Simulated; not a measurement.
Given:

```
CELL_PARAMETERS angstrom
      3.71265     0.00000     0.00000
      0.00000     3.71265     0.00000
      1.85633    -1.85633     2.52490
ATOMIC_POSITIONS crystal
  Hf 0.00000 0.00000 0.00000
  O  0.75000 0.75000 0.50000
  O  0.25000 0.25000 0.50000
```

No spin polarisation.

The values are results of DFT with PBE, PAW potentials and a 420 eV plane-wave cutoff, no SOC, not measurements. Γ-centred 11×11×11 mesh, Fermi–Dirac width 0.05 eV.

Problem. What is the computed band gap?

Solution. 3.27 eV.

Problem. Estimate the electron mass.

Solution. 1.8 mₑ out of plane, 0.62 mₑ in plane (at Γ).

Problem. Predict the smallest direct gap.

Solution. 3.32 eV.

Problem. Predict the gap character.

Solution. Indirect, M → Γ.

With Hf present, leaving out spin-orbit coupling can change the band edges. The cells carry an imposed strain or load. Effective masses come from finite differences of ±0.01 Å⁻¹. Whether these cells are dynamically stable was not tested. The cell was made from HfO2 in the fluorite structure (space group Fm-3m, No. 225) by this change: biaxial strain +3.00 %, plane normal [001], relaxed out of plane. This is not the structure that HfO2 has at room temperature and ambient pressure.
